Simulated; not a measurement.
CsCl-type AuZn (cubic form, which distorts at low temperature), treated with LDA (PAW).

Settings: plane-wave cutoff 520 eV, 20×20×20 k mesh, Fermi–Dirac smearing of a width set by the program, scalar-relativistic PAW data made under PBE.

Computed at the level's own relaxed cell.

Elastic tensor (GPa, Voigt notation, ions relaxed):

```
  163.2   156.2   156.2     0.0     0.0     0.0
  156.2   163.2   156.2     0.0     0.0     0.0
  156.2   156.2   163.2     0.0     0.0     0.0
    0.0     0.0     0.0    58.7     0.0     0.0
    0.0     0.0     0.0     0.0    58.7     0.0
    0.0     0.0     0.0     0.0     0.0    58.7
```

Worked from these constants: the tetragonal shear constant is C′ = (C11 − C12)/2 = 3.5 GPa against C44 = 58.7 GPa, so the tetragonal shear is the softer. The Zener ratio C44/C′ is 16.77 (1 for an isotropic solid), and the Cauchy pressure C12 − C44 is 97.5 GPa. With C11 + 2C12 = 475.6 GPa all three Born conditions hold; they don't test modes at the zone boundary.

Note: symmetry holds this phase in the static calculation, where it need not be a minimum.

Spin–orbit coupling is not included; it can shift volumes and moduli of such heavy elements.

The computed numbers hold no vibrational or temperature effects.
